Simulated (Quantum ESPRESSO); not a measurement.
## Variants of one calculation on the (111) slab of CsSnI3 (cut from a parent of space group no. 221; 15 atoms in the cell)

```xyz
15
Lattice="8.7567 0.0000 0.0000 4.3784 7.5835 0.0000 0.0000 0.0000 23.0734" Properties=species:S:1:pos:R:3 pbc="T T T"
Cs     4.0193     3.9991     7.0000
Cs     8.3976     1.4713    10.6293
Cs     8.3976     6.5269    14.2587
Sn     8.3976     6.5269     8.8147
Sn     4.0193     3.9991    12.4440
Sn     8.3976     1.4713    16.0734
I      6.2084     0.2073     7.0000
I      1.8301     0.2073     7.0000
I      8.3976     3.9991     7.0000
I      6.2084     5.2630    10.6293
I     10.5868     5.2630    10.6293
I      4.0193     1.4713    10.6293
I      1.8301     2.7352    14.2587
I      6.2084     2.7352    14.2587
I      4.0193     6.5269    14.2587
```

Base run A: PBE, GBRV 1.5 ultrasoft (PBE) pseudopotentials (Quantum ESPRESSO), self-consistent single point.

Its settings: ecutwfc = 40 Ry; ecutrho = 200 Ry; occupations = smearing; smearing = marzari-vanderbilt; degauss = 0.019992 Ry; potentials = {Cs: cs_pbe_v1.uspp.F.UPF, Sn: sn_pbe_v1.4.uspp.F.UPF, I: i_pbe_v1.uspp.F.UPF}; K_POINTS = automatic 2 2 1 0 0 0; conv_thr = 1e-11 Ry; mixing_beta = 0.5.

The starting cell comes from a database of computed structures (which also holds hypothetical and non-ambient phases and stackings), without a prior relaxation at this level. The slab is cut from that crystal, and its faces are unrelaxed. Its lattice was rescaled in the plane by a random factor within 2.5 % of one. Spin-orbit coupling is off. Spin polarisation is off, though cut faces can carry moments; a gap of a slab can lie between surface states. The two faces of this cut differ, and only run E uses a dipole correction, together with a wider vacuum. In the base run, forces exceed 1 eV/Å.

ΔF is the free energy per atom less that of run A. A dash stands where there is no value to compare (another energy zero or no entropy term, no result, no spin, no clean gap, or a mesh too coarse for one). Absolute energies have different zeros for different potentials, functionals, Hubbard and dispersion terms and are not compared across them.

```csv
run,change,ΔF (meV/atom),largest force (eV/Å),gap on the mesh (eV),k-points
A,base,0.00,1.838,0.535,3
B,nbnd: default → 82,0.00,1.838,0.535,3
C,vdw_corr: default → grimme-d2 [PBE-D2],–,1.780,0.535,3
D,conv_thr: 1e-11 Ry → 7.3e-08 Ry,0.00,1.834,0.535,3
E,vacuum of 18 angstrom (first run: 14 Å); tstress: true → default; tefield: default → true; dipfield: default → true; edir: default → 3; emaxpos: default → 0.97; eopreg: default → 0.05; eamp: default → 0.0,6.2,1.873,0.460,4
F,mixing_ndim: default → 6,0.00,1.838,0.535,3
```

Run C against A: The largest force goes from 1.838 to 1.780 eV/Å and the gap on the mesh stays at 0.535 eV.

Run E against A: The free energy goes up by 6.2 meV/atom, the largest force goes from 1.838 to 1.873 eV/Å and the gap on the mesh goes from 0.535 to 0.460 eV.

Run F against A: The free energy hardly moves (within 1 meV/atom), the largest force stays at 1.838 eV/Å and the gap on the mesh stays at 0.535 eV.
